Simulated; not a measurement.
BeS: element substitutions

The reference is BeS in the zinc blende structure (space group F-43m, No. 216).

```cif
data_BeS
_chemical_formula_sum 'S1 Be1'
_space_group_name_H-M_alt 'P 1'
_space_group_IT_number 1
_cell_length_a 3.42093
_cell_length_b 3.42093
_cell_length_c 3.42093
_cell_angle_alpha 60.000
_cell_angle_beta 60.000
_cell_angle_gamma 60.000
loop_
_space_group_symop_operation_xyz
  'x, y, z'
loop_
_atom_site_label
_atom_site_type_symbol
_atom_site_fract_x
_atom_site_fract_y
_atom_site_fract_z
_atom_site_occupancy
S1 S 0.25000 0.25000 0.25000 1
Be1 Be 0.00000 0.00000 0.00000 1
```

Each row replaces one element on all its sites; cell and atoms are relaxed.

Calculations: unnamed code, PBEsol, PAW, cutoff 420 eV, spin-orbit coupling left out.

| change | band gap | volume per atom |
|---|---|---|
| base | 2.91 eV | 14.15 Å³ |
| S → C | zero | [?] |
| Be → Ba | 2.67 eV | 41.72 Å³ |
| S → Cl | zero | 16.94 Å³ |
| S → Se | 2.47 eV | 16.86 Å³ |

Q: What belongs in the blanks?

A: 
- S → C, volume per atom: 8.82 Å³

Whether these cells are dynamically stable was not tested. As relaxed here, BeC, BaS and BeCl are hypothetical phases, not in the database extracts checked. The final runs are not spin-polarised. An odd electron count without spin: BeCl.
